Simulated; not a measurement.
Take GaP in the zinc blende structure (space group F-43m, No. 216; a = 5.439 Å) as the base. Axes: x, y, z lie along the cube axes.

Structures relaxed with PBEsol, scalar-relativistic without spin-orbit coupling, earlier PAW set.

Base:

Simulated powder pattern, Mo Kα, λ = 0.71073 Å (kinematic, ideal powder, no thermal factors, no anomalous dispersion; the 10 strongest lines at most, above 2 %, up to 2θ = 40°):

```tsv
2θ (°)	I/Imax (%)	hkl
13.00	100	(111)
15.02	15	(200)
21.30	68	(220)
25.03	50	(311)
26.16	4.5	(222)
30.30	12	(400)
33.09	20	(331)
33.98	5.4	(420)
37.34	23	(422)
39.69	14	(511)
```

The change: uniaxial stress, 3 GPa tension along z; all other stress components relax to zero.

After the change:

Simulated powder pattern, Mo Kα, λ = 0.71073 Å (kinematic, ideal powder, no thermal factors, no anomalous dispersion; the 10 strongest lines at most, above 2 %, up to 2θ = 40°):

| 2θ (°) | d (Å) | I/Imax (%) | hkl |
|---|---|---|---|
| 12.95 | 3.152 | 100 | (111) |
| 15.15 | 2.696 | 9.6 | (200) |
| 21.09 | 1.942 | 46 | (220) |
| 21.49 | 1.906 | 22 | (202) |
| 24.48 | 1.676 | 18 | (131) |
| 25.17 | 1.631 | 32 | (311) |
| 30.57 | 1.348 | 7.4 | (400) |
| 32.79 | 1.259 | 14 | (331) |
| 36.72 | 1.128 | 8.0 | (242) |
| 37.44 | 1.107 | 15 | (422) |

The indices refer to the base's conventional cell. After the change they are written in the order x, z, y, so the second index belongs to the stretched axis z; one index is shown for lines that coincide. The space group is now I-4m2 (No. 119).

Load acts through the strain it causes; cell and atoms are relaxed under it. Stability under load was not tested beyond the relaxation.
